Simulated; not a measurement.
The starting structures come from a database of crystals and need not be the phases stable at ambient conditions.

By PBEsol, the system below comes out a metal.

A figure of merit of an interconnect metal is its ballistic conductance per area.

Data:

```yaml
crystal:
  lattice:
    - [3.17512, 0.00000, 0.00000]
    - [0.00000, 4.96724, 0.00000]
    - [1.58756, 0.00000, 2.69582]
  atoms:
    - { symbol: Ta, position: [0.66667, 0.25471, 0.66667] }
    - { symbol: Ta, position: [0.33333, 0.74529, 0.33333] }
    - { symbol: N, position: [0.00000, 0.00000, 0.00000] }
```

Space group of this cell: C2/m. The cell is strained (lengths across the current scaled by 1.02, ions clamped); by PBEsol its mean pressure is -18.6 GPa.

The current flows along the normal of the first two printed cell vectors. No spin-orbit coupling; the value is a mean over 0.1 eV about the Fermi level.

**Question.** Compute, with PBEsol, the ballistic conductance per area.

**Answer.** 0.68 × 10¹⁵ S/m² for both spins.
